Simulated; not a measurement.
The starting structures come from a database of crystals and need not be the phases stable at ambient conditions.

 Where the default PAW files enter, the runs use the earlier of the program's two default sets.

By PBEsol, the system below comes out a metal.

Number of open channels a spin (the run has no spin polarisation) at the Fermi level over the two-dimensional zone of Sn (I4/mmm, not sure to be the ambient phase, 1 atom a cell, 27.4 Å³ an atom, -2 GPa at this level), current along the normal of (111), in fractions of the in-plane reciprocal vectors; no spin-orbit coupling.

All values below come from PBEsol (plane waves, PAW).

```
|55553335655535533355|
|55551156555355533355|
|35550355553355533333|
|33101535533555665333|
|53135353336556666333|
|53553535685556666555|
|55655359853356665555|
|56555368166655555553|
|65553385656663555335|
|55533653668663563355|
|65335553666565833555|
|53555555566618635556|
|55555666533589535565|
|55556666555865353553|
|53336666556333535313|
|33335665553355351013|
|33333355533555530555|
|55533355535556511555|
|55533355355565333555|
|55533555565655553355|
```
Scale: ten equal steps from 1 (start of '0') to 7 (end of '9'), in the order '0123456789'; x runs from -0.500 to 0.450, y from -0.500 (bottom) to 0.450 (top).

**Question.** The cell's area is 25.19 Å². Estimate the mean number of channels and the conductance per area of one spin.

**Answer.** Mean 3.85 channels, 0 % of the zone closed; G/A = 3.874 × 10⁻⁵ S × 3.85 / 25.19 Å² = 0.59 × 10¹⁵ S/m².
